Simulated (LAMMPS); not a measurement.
Simulation of a free wire of Si (diamond structure), 20 Å across, axis along the third conventional axis, 534 atoms, heated at 3e+12 K/s.

Level of theory: classical MD, pair style tersoff, file Si.tersoff, run in LAMMPS.

Problem. Predict the energy above the crystal at 0 K (of the wire as cut, before its surface reconstructs) and the first temperature step at which 5 % of the atoms have moved over 2 Å.

Solution. energy above the crystal at 0 K: 0.455 eV/atom; first temperature step at which 5 % of the atoms have moved over 2 Å: 1063 K.

Caution: the as-cut wire is far from its lowest state. It rearranges on heating, and its potential energy falls from -4.18 eV/atom at 0 K to -4.40 eV/atom at 506 K, so no melting point is read from it.
